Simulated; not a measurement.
```xyz
36
Lattice="3.8679 0.0000 0.0000 -1.9339 3.3497 0.0000 0.0000 0.0000 58.5113" Properties=species:S:1:pos:R:3 pbc="T T T"
Be     0.0000     0.0000    -0.0146
Te     0.0000     0.0000     2.4427
Be     0.0000     2.2331     3.3115
Te     0.0000     2.2331     5.7550
Be     1.9339     1.1166     6.6254
Te     1.9339     1.1166     9.0695
Be     0.0000     0.0000     9.9403
Te     0.0000     0.0000    12.3844
Be     0.0000     2.2331    13.2552
Te     0.0000     2.2331    15.6991
Be     1.9339     1.1166    16.5698
Te     1.9339     1.1166    19.0137
Be     0.0000     0.0000    19.8842
Te     0.0000     0.0000    22.3279
Be     0.0000     2.2331    23.1983
Te     0.0000     2.2331    25.6418
Be     1.9339     1.1166    26.5119
Te     1.9339     1.1166    28.9553
Be     0.0000     0.0000    29.8250
Te     0.0000     0.0000    32.2693
Be     0.0000     2.2331    33.1342
Te     0.0000     2.2331    35.5655
Zn     1.9339     1.1166    36.7827
S      1.9339     1.1166    39.1084
Zn     0.0000     0.0000    39.8791
S      0.0000     0.0000    42.2404
Zn     0.0000     2.2331    43.0148
S      0.0000     2.2331    45.3745
Zn     1.9339     1.1166    46.1485
S      1.9339     1.1166    48.5083
Zn     0.0000     0.0000    49.2824
S      0.0000     0.0000    51.6423
Zn     0.0000     2.2331    52.4163
S      0.0000     2.2331    54.7763
Zn     1.9339     1.1166    55.5550
S      1.9339     1.1166    57.9259
```

Methods: PBE (plane waves to 420 eV, PAW); r2SCAN (plane waves to 500 eV, PAW); HSE06 (plane waves to 420 eV, PAW). Geometries and values that name no level are of the first. Scalar-relativistic, without spin–orbit coupling; with elements this heavy it can move edges by tenths of an eV. Its k-point mesh 9×9×1, Fermi–Dirac width 0.01 eV. HSE06 ran on meshes of its own (6×6×2); its edges and gaps are taken over the mesh and over extra points off it, mostly where PBE has its edges.

Question: This cell holds two materials in layers. Name them, and give its gap and band alignment.

Answer: A (111) superlattice of 11 double layers of BeTe and 7 of ZnS (both in the zinc blende type), in-plane lattice that of Si; the cell holds Be11Te11Zn7S7. Offsets are the edge of ZnS less that of BeTe.
- strain of bulk BeTe held on this lattice, in plane and along the normal: -3.42 %, then +1.37 %
- strain of bulk ZnS held on this lattice, in plane and along the normal: +0.49 %, then -0.27 %
- PBE gap of the superlattice over the mesh and listed points off it: 0.14 eV
- slope of the mean potential energy in BeTe: +0.9 MV/cm × e
- slope of the mean potential energy in ZnS: -0.4 MV/cm × e
- r2SCAN gap of the superlattice over the mesh and listed points off it: 0.56 eV
- valence offset, ZnS less BeTe (PBE): -1.30 eV
- valence offset, ZnS less BeTe (HSE06 edges on the PBE line-up): -1.58 eV
- conduction offset, ZnS less BeTe (HSE06 edges on the PBE line-up): -0.75 eV
- alignment (HSE06 edges on the PBE line-up): type II (staggered)
